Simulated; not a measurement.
**VPbO₃ (space group P4mm, No. 99; ferromagnetic)**

```xyz
5
Lattice="3.7977 0.0000 0.0000 0.0000 3.7977 0.0000 0.0000 0.0000 5.0277" Properties=species:S:1:pos:R:3 pbc="T T T"
V      0.0000     0.0000     2.8442
Pb     1.8989     1.8989     4.9577
O      0.0000     0.0000     1.1938
O      0.0000     1.8989     3.4751
O      1.8989     0.0000     3.4751
```

Level of theory: PBE (plane waves to 420 eV, PAW, without spin-orbit coupling). Settings: 12×12×9 k-points, 0.05 eV Fermi–Dirac smearing.

| Quantity | Result |
|---|---|
| Volume per atom | 14.50 Å³ |
| Density | 7.01 g/cm³ |
| Band gap | zero |
| Magnetic state | ferromagnetic |
| Total energy | -3304.622 eV/atom (σ→0; compares only within this code and set-up) |

Other magnetic orders, which the real material may have, were not ruled out. Whether these cells are dynamically stable was not tested. No Hubbard U is applied, and correlation can decide whether such a compound is a metal.

The program is a quantum-chemistry and plane-wave code.
